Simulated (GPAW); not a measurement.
Input and output of a self-consistent single point for Nb2AsC (P6_3/mmc, 8 atoms in the cell) (GPAW).

Computed with LDA (Perdew-Wang 92), GPAW PAW datasets LDA (gpaw-data 1.0.1) (plane waves; GPAW).

The change in words: lattice scaled by 0.98. Reference geometry:
```
Nb2AsC
1.0
    3.32535     0.00000     0.00000
   -1.66267     2.87983     0.00000
    0.00000     0.00000    11.81861
Nb As C
4 2 2
Cartesian
  0.00000   1.91989   4.79044
  1.66267   0.95994   7.02817
  1.66267   0.95994  10.69974
  0.00000   1.91989   1.11887
  1.66267   0.95994   2.95465
  0.00000   1.91989   8.86395
  0.00000   0.00000   5.90930
  0.00000   0.00000   0.00000
```

Reference input (self-consistent single point, DFT LDA (Perdew-Wang 92), plane waves, GPAW PAW datasets LDA (gpaw-data 1.0.1)): mode = pw; ecut = 950 eV; xc = LDA; kpts = 8 8 2; mesh shift (steps) = 0 0 0; occupations.name = fermi-dirac; occupations.width = 0.1 eV; nbands = -14; convergence.forces = 0.001 eV/Å; symmetry.symmorphic = false; symmetry.tolerance = 0.0005; maxiter = 100. This run's input differs from it in these lines:

```diff
@@ -5,12 +5,12 @@
 atoms = Atoms(['Nb', 'Nb', 'Nb', 'Nb', 'As', 'As', 'C', 'C'],
-              cell=[[3.325346, 0.000000, 0.000000],
-                    [-1.662673, 2.879834, 0.000000],
-                    [0.000000, 0.000000, 11.818606]],
-              positions=[[-0.000002, 1.919890, 4.790436],
-                         [1.662675, 0.959944, 7.028170],
-                         [1.662675, 0.959944, 10.699739],
-                         [-0.000002, 1.919890, 1.118867],
-                         [1.662675, 0.959944, 2.954652],
-                         [-0.000002, 1.919890, 8.863955],
-                         [0.000000, 0.000000, 5.909303],
+              cell=[[3.258839, 0.000000, 0.000000],
+                    [-1.629420, 2.822237, 0.000000],
+                    [0.000000, 0.000000, 11.582234]],
+              positions=[[-0.000002, 1.881492, 4.694627],
+                         [1.629421, 0.940745, 6.887607],
+                         [1.629421, 0.940745, 10.485744],
+                         [-0.000002, 1.881492, 1.096490],
+                         [1.629421, 0.940745, 2.895558],
+                         [-0.000002, 1.881492, 8.686675],
+                         [0.000000, 0.000000, 5.791117],
                          [0.000000, 0.000000, 0.000000]],
```

Log, with long lists cut:

```
     iter     time        total  log10-change:
                         energy   eigst   dens  force
iter:   1 --:--:--   -92.420956
iter:   2 --:--:--   -89.734769   -1.10  -0.99
iter:   3 --:--:--   -83.209390   -0.21  -1.04
iter:   4 --:--:--   -83.245492   -1.60  -1.40
iter:   5 --:--:--   -83.231705   -1.41  -1.44
iter:   6 --:--:--   -83.327160   -1.00  -1.63
iter:   7 --:--:--   -83.009064   -2.04  -1.78
iter:   8 --:--:--   -83.030633   -3.35  -2.15
iter:   9 --:--:--   -82.980498   -2.39  -2.19
iter:  10 --:--:--   -82.960603   -2.30  -2.35
iter:  11 --:--:--   -82.959514c  -3.64  -2.96
iter:  12 --:--:--   -82.959379c  -4.55  -3.20
   [... lines left out ...]
iter:  14 --:--:--   -82.959413c  -4.94  -3.29
iter:  15 --:--:--   -82.959237c  -5.45  -3.35
iter:  16 --:--:--   -82.959248c  -6.03  -3.41
iter:  17 --:--:--   -82.959147c  -5.29  -3.45
iter:  18 --:--:--   -82.959144c  -6.23  -3.78
iter:  19 --:--:--   -82.959153c  -6.48  -3.93
iter:  20 --:--:--   -82.959155c  -6.19  -4.05c
iter:  21 --:--:--   -82.959161c  -7.01  -4.22c
iter:  22 --:--:--   -82.959161c  -7.61c -4.23c
iter:  23 --:--:--   -82.959158c  -7.71c -4.28c -2.56
iter:  24 --:--:--   -82.959156c  -7.28  -4.35c
iter:  25 --:--:--   -82.959156c  -8.24c -4.62c -2.19
iter:  26 --:--:--   -82.959160c  -7.61c -4.65c -4.06c
Converged after 26 iterations.

Dipole moment: (0.000000, -0.000000, -0.000005) |e|*Ang

Energy contributions relative to reference atoms: (reference = -540059.540957)

Kinetic:        +86.507240
Potential:      -95.614632
External:        +0.000000
XC:             -73.178826
Entropy (-ST):   -0.103706
Local:           -0.621090
SIC:             +0.000000
--------------------------
Free energy:    -83.011013
Extrapolated:   -82.959160

Showing only first 2 kpts
 Kpt  Band  Eigenvalues  Occupancy
  0    33     11.48265    2.00000
  0    34     11.65157    1.99998
  0    35     13.00609    0.22954
  0    36     13.08036    0.11621

  1    33     11.96829    1.99952
  1    34     11.96832    1.99952
  1    35     11.96832    1.99952
  1    36     12.47256    1.92833

Fermi level: 12.80180

No gap
   [... lines left out ...]
  2 Nb    0.00000    0.00000   -0.12148
  3 Nb   -0.00000   -0.00000    0.12148
  4 As    0.00000    0.00000    0.00000
  5 As   -0.00000   -0.00000    0.00000
  6 C    -0.00000    0.00000    0.00000
  7 C    -0.00000    0.00000    0.00000

Stress tensor:
    -0.042795    -0.000000     0.000000
    -0.000000    -0.042795    -0.000000
     0.000000    -0.000000    -0.066326
Stress (GPa, Voigt): [ -6.8565  -6.8565 -10.6267  -0.       0.      -0.    ]
```

The run converged in 26 iterations. GPAW prints stress with tension positive. Against the reference run the free energy rises by 1.8 meV/atom and the largest force goes from 0.280 to 0.121 eV/Å.

The starting cell comes from a database of computed structures (which also holds hypothetical and non-ambient phases and stackings), without a prior relaxation at this level. Its lattice was rescaled by a random factor within 2.5 % of one. For this run, on top of that: lattice scaled by 0.98. Spin polarisation is off.

Cost on one core of a shared machine: roughly 3 min.
